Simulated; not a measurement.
Consider the energy of the reaction as written. Reaction: cell B + 3 HF (gas) → cell A. Negative: the products are lower in energy.

Cell A: a slab of SiO2 (quartz, P3₂21) cut along (0001), 80 atoms, hexagonal cell of 9.84 Å (83.8 Å²), symmetry P1 within 0.02 Å, 11.0 Å thick under 16 Å of vacuum, in-plane vectors held at the crystal's; planes from bottom to top: H8O8 | Si4O4 × 2 | O8 | Si4O4 × 2 | H6O8 | H3 | H2F3 | HF, its two faces unlike (dipole correction applied); added, foreign or displaced atoms, above the top plane and within the planes: two times OH bound through O to 1 Si at 1.65 Å; O bound to 2 Si at 1.62–1.64 Å; two times O bound to 2 Si at 1.63 Å; OH bound through O to 1 Si at 1.66 Å; two times OH bound through O to 1 Si at 1.63 Å; O bound to 2 Si at 1.62–1.63 Å and others; spin state with PBE: run without spin, k-point mesh 3×3×1.
```xyz
80
Lattice="9.8351 0.0000 0.0000 -4.9175 8.5174 0.0000 0.0000 0.0000 27.5059" Properties=species:S:1:pos:R:3 pbc="T T T"
Si    -1.4487     1.8726    10.0920
Si     2.1927    -0.2260    12.0340
Si    -1.0526     2.0971    15.5860
Si     1.4027     2.2077    13.7413
Si    -3.9146     6.2123    10.0958
Si    -0.2543     4.0348    11.9399
Si    -3.6310     6.4712    15.6025
Si    -1.1758     6.2890    13.8211
Si     3.4946     1.8663    10.1714
Si     7.0523    -0.1734    11.9471
Si     3.8893     2.0867    15.5430
Si     6.3552     2.2273    13.7145
Si     0.9965     6.1786    10.1283
Si     4.7211     4.0935    11.9180
Si     1.3667     6.3906    15.6377
Si     3.7958     6.4611    13.6945
O     -0.1195     1.3134     9.3156
O      7.6207     0.5187    10.5887
O      7.4061     2.7621     9.1207
O     -1.0968     2.7499    11.4213
O     -3.6564     7.1084    11.4302
O      1.2805     0.8611    12.8298
O      2.8990     0.4665    10.7397
O     -1.6198     7.6537    13.0425
O      7.8806     2.3155    14.2406
O      8.5304     0.5935    16.2300
O      0.5093     2.1169    15.0908
O     -1.4380     3.2836    16.6113
O      2.9440     2.3473    14.2540
O      0.9927     3.5127    12.8572
O     -2.5167     5.8616     9.2934
O      5.2972     4.7842    10.5622
O      4.8163     6.9730     9.1491
O     -1.2160     5.0276    12.7950
O      0.2712     4.7945    10.6002
O      5.2937     6.6845    14.2789
O      5.5473     5.3058    16.5906
O     -3.6137     7.8041    16.5379
O     -2.1616     6.0239    15.0940
O      0.3180     6.4681    14.3955
O      2.3303     2.5955     9.2575
O      3.8266     2.8346    11.4313
O      4.8404     1.4948     9.3023
O      6.1575     0.8889    12.7996
O      1.2280     7.0858    11.4724
O      3.3557     7.7868    12.8701
O      5.4297     2.1557    15.0526
O      3.6643     0.6494    16.3004
O      3.5844     3.3490    16.5771
O      5.9375     3.5515    12.8597
O      2.3695     5.6540     9.4171
O      0.0327     7.0310     9.1051
O      3.7913     5.1437    12.7381
O      2.8512     6.2032    14.9852
O      1.1995     7.8160    16.4419
O      1.1076     5.1380    16.6422
H      0.7048     1.8544     9.2317
H      6.4801     2.4269     9.0749
H      9.3675     0.1356    16.4711
H     -0.8988     3.3445    17.4282
H     -2.3947     4.8974     9.1468
H      4.8377     7.9615     9.1438
H      4.8294     4.6816    16.3213
H     -2.7823     8.3443    16.5298
H      2.3530     3.5775     9.2300
H      4.9580     0.5272     9.1521
H      4.5101     0.1333    16.4181
H      3.7151     3.1717    17.5366
H      3.1526     6.2299     9.2463
H     -0.9036     6.7162     9.0838
H      2.0363     8.3428    16.5199
H      1.7595     4.4161    16.5746
F      0.2144     2.8510    18.7626
H      0.7897     3.4239    19.2830
F      1.8594     4.2194    20.1069
H      2.7484     3.9347    19.8533
F      4.0820     3.4097    19.2644
H      4.8756     4.0633    19.2010
F      5.8705     4.9064    18.9362
H      5.7986     5.1220    17.9207
```

Cell B: a slab of SiO2 (quartz, P3₂21) cut along (0001), 74 atoms, hexagonal cell of 9.84 Å (83.8 Å²), symmetry P1 within 0.02 Å, 9.1 Å thick under 18 Å of vacuum, in-plane vectors held at the crystal's; planes from bottom to top: H8O8 | Si4O4 | O4 | Si4 | O8 | Si4O4 × 2 | H7O8 | H2 | F, its two faces unlike (dipole correction applied); added, foreign or displaced atoms, above the top plane and below the bottom plane and within the planes: OH bound through O to 1 Si at 1.63 Å; nine times OH bound through O to 1 Si at 1.64 Å; O bound to 2 Si at 1.63 Å; O bound to 2 Si at 1.62 Å; OH bound through O to 1 Si at 1.65 Å; two times H bound to 1 O at 0.98 Å and others; spin state with PBE: run without spin, k-point mesh 3×3×1.
```xyz
74
Lattice="9.8351 0.0000 0.0000 -4.9175 8.5174 0.0000 0.0000 0.0000 27.5059" Properties=species:S:1:pos:R:3 pbc="T T T"
Si    -1.2365     1.8286    10.1472
Si     2.3154    -0.1956    11.9738
Si    -0.9568     2.1213    15.5502
Si     1.5723     2.1920    13.8269
Si    -3.8056     6.1617    10.1789
Si    -0.0649     4.0113    11.9797
Si    -3.3919     6.3139    15.6252
Si    -0.9474     6.4026    13.7009
Si     3.5954     1.8769    10.1301
Si     7.3037    -0.2723    11.9732
Si     4.0886     2.0409    15.6447
Si     6.4569     2.1087    13.6802
Si     1.1845     6.1027    10.1062
Si     4.7631     4.0303    11.9947
Si     1.4217     6.4007    15.6216
Si     3.8980     6.3245    13.8408
O      0.0783     1.3735     9.2903
O      8.0008     0.3993    10.6658
O      7.5123     2.6652     9.2456
O     -0.9068     2.7244    11.4721
O     -3.5685     7.1124    11.4811
O      1.4878     0.8538    12.8979
O      2.8536     0.5116    10.6110
O     -1.3589     7.7057    12.8216
O      7.9878     2.2587    14.1960
O      8.5386     0.7314    16.3692
O      0.6085     2.0410    15.1292
O     -1.1595     3.4751    16.4584
O      3.0674     2.3868    14.4222
O      1.1379     3.5004    12.9590
O     -2.3872     5.7472     9.4453
O      5.3408     4.7734    10.6668
O      4.9826     6.9075     9.1544
O     -1.0244     5.0527    12.7885
O      0.5088     4.7128    10.6281
O      5.4200     6.4519    14.3676
O      6.3244     4.8916    16.4230
O     -3.6103     7.6261    16.5854
O     -1.8786     6.2743    15.0214
O      0.5663     6.5952    14.2506
O      2.5591     2.6801     9.1414
O      3.8872     2.7755    11.4559
O      4.9870     1.4256     9.3721
O      6.3391     0.8311    12.6812
O      1.5163     6.9947    11.4286
O      3.4783     7.6866    13.0482
O      5.5737     1.8580    15.0159
O      3.6666     0.6280    16.3773
O      4.2200     3.2939    16.6846
O      5.9815     3.4683    12.9205
O      2.5079     5.6043     9.2844
O      0.1408     6.9578     9.1679
O      3.8120     5.0427    12.8367
O      2.9591     6.1097    15.1589
O      1.3114     7.7288    16.5688
O      0.9059     5.1205    16.5135
H      0.8731     1.9446     9.1701
H      6.6004     2.2880     9.2091
H      9.3315     0.1765    16.5483
H     -2.0514     3.9208    16.4816
H     -2.2987     4.7793     9.2951
H      5.0150     7.8912     9.1293
H      5.4718     4.3933    16.5689
H     -2.8318     8.2320    16.6306
H      2.5972     3.6652     9.1334
H      5.0591     0.4533     9.2226
H      4.4602     0.0880    16.6077
H      3.4798     3.5095    17.3186
H      3.3114     6.1676     9.1727
H     -0.7855     6.6146     9.1718
H      2.0849     8.3466    16.5443
H      0.0538     4.6050    16.4009
F      2.2571     3.9687    18.2238
H      1.6829     4.4664    17.5809
```

Reference: an isolated HF molecule (singlet) in a box of 11 × 11 × 13 Å.

Plane-wave PAW calculations with the program, its default PAW set, cutoff 420 eV, 500 eV for r2SCAN. The structures are at rest with PBE+D3(BJ), within the held lattices; other levels are single points on them. HSE06 runs on coarser k-point meshes, mended by the PBE difference between the two meshes. Neutral cells; Fermi-Dirac smearing of at most 0.05 eV in the solids, energies taken to zero width. The lattices are those relaxed with PBE+D3(BJ), so at other levels the solids can be strained, which adds to the spread. Larger cells are relaxed on a coarser mesh till forces fall under 0.03 eV/Å, which some starts already meet. A dispersion term (D3(BJ), or D4 for r2SCAN) was computed beside these levels and is taken off wherever the name lacks it. Nuclei at rest; no vibrational terms. Cells are local rest points, mostly with their start's symmetry. Values are for these cell sizes.

### Question
Give the value at the level HSE06.

### Answer
-0.76 eV, for cell B + 3 HF (gas) → cell A.

### Question
How does the value move with the functional?

### Answer
```tsv
Level	value (eV)	less HSE06
PBE	-0.85	-0.09
PBE+D3(BJ)	-0.98	-0.22
r2SCAN	-0.91	-0.15
r2SCAN+D4	-0.98	-0.22
```

The levels shown span 0.22 eV, from PBE+D3(BJ) (-0.98) to HSE06 (-0.76).
